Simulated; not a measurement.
Base system: PtS (space group P4_2/mmc, No. 131).

```yaml
crystal:
  lattice:
    - [3.47510, 0.00000, 0.00000]
    - [0.00000, 3.47510, 0.00000]
    - [0.00000, 0.00000, 6.06727]
  atoms:
    - { symbol: Pt, position: [0.00000, 0.50000, 0.00000] }
    - { symbol: Pt, position: [0.50000, 0.00000, 0.50000] }
    - { symbol: S, position: [0.00000, 0.00000, 0.25000] }
    - { symbol: S, position: [0.00000, 0.00000, 0.75000] }
```

Cartesian axes are those of the cell as printed.

Level of theory: PBEsol (plane waves to 420 eV, PAW, no SOC).

Strains are applied to the cell and any free atomic positions relax.

One change was made to it. Results:

The band gap decreases by 0.18 eV (0.52 eV → 0.34 eV); the energy grows by 10 meV/atom.

Question: Which change produced these results?
A. uniaxial strain ε_xx = +0.60 %
B. uniaxial strain ε_xx = +1.20 %
C. uniaxial strain ε_xx = +2.40 %
D. uniaxial strain ε_xx = +1.80 %
E. uniaxial strain ε_xx = +3.00 %

Answer: E, uniaxial strain ε_xx = +3.00 %. For comparison, the energy relative to the base in the other runs: uniaxial strain ε_xx = +1.20 % gives +1.7 meV/atom; uniaxial strain ε_xx = +2.40 % gives +6.7 meV/atom; uniaxial strain ε_xx = +1.80 % gives +3.8 meV/atom; uniaxial strain ε_xx = +0.60 % gives +0.4 meV/atom.

Spin-orbit coupling, missing from the scalar runs, can matter with Pt. Whether these cells are dynamically stable was not tested.

The program is a quantum-chemistry and plane-wave code.
